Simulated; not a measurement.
# Response to strain in CsSnI3

The reference is CsSnI$_{3}$ in the cubic perovskite structure (space group Pm-3m, No. 221; a = 6.2713 Å).

Strains are applied to the cell and any free atomic positions relax.

Level of theory: PBE, spin-orbit coupling left out.

```csv
isotropic strain (%),band gap (eV)
0,0.45
0.6,0.53
1.2,?
1.8,0.66
2.4,0.73
3,0.79
```

Problem. Fit E_g = E₀ + Dε (ε in %) to the rows shown and predict the withheld row.

Solution. Least squares on the printed values gives E₀ = 0.46 eV, D = 113 meV per % of strain (largest residual 0.01 eV); this predicts 0.59 eV, and the run gives 0.60 eV, in agreement.

Spin-orbit coupling, missing from the scalar runs, can matter with I. Whether these cells are dynamically stable was not tested. Many cubic perovskites are stable only at high temperature; tilts and polar distortions were not tested.
